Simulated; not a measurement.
The reference is NaI in the rock salt structure (space group Fm-3m, No. 225).

```yaml
crystal:
  lattice:
    - [0.00000, 3.20105, 3.20105]
    - [3.20105, 0.00000, 3.20105]
    - [3.20105, 3.20105, 0.00000]
  atoms:
    - { symbol: Na, position: [0.00000, 0.00000, 0.00000] }
    - { symbol: I, position: [0.50000, 0.50000, 0.50000] }
```

Cartesian axes are those of the cell as printed.

The values are results of PBEsol, scalar-relativistic without spin-orbit coupling, not measurements.

Strains are applied to the cell and any free atomic positions relax.

One change was made to it. Results:

The energy rises by 1.6 meV/atom; the valence-band top at Γ (three highest levels, from the VBM) changes from 0.00, 0.00, 0.00 eV to 0.00, 0.00, -0.03 eV.

Task: Which change produced these results?
A. uniaxial strain ε_zz = −2.00 %
B. uniaxial strain ε_zz = +0.50 %
C. uniaxial strain ε_zz = −1.00 %
D. uniaxial strain ε_zz = −0.50 %

Result: A, uniaxial strain ε_zz = −2.00 %. For comparison, the energy relative to the base in the other runs: uniaxial strain ε_zz = −0.50 % gives +0.1 meV/atom; uniaxial strain ε_zz = −1.00 % gives +0.4 meV/atom; uniaxial strain ε_zz = +0.50 % gives +0.1 meV/atom.

Spin-orbit coupling, missing from the scalar runs, can matter with I. The levels and masses belong to the bands next to the band gap. No phonon test of stability was made.
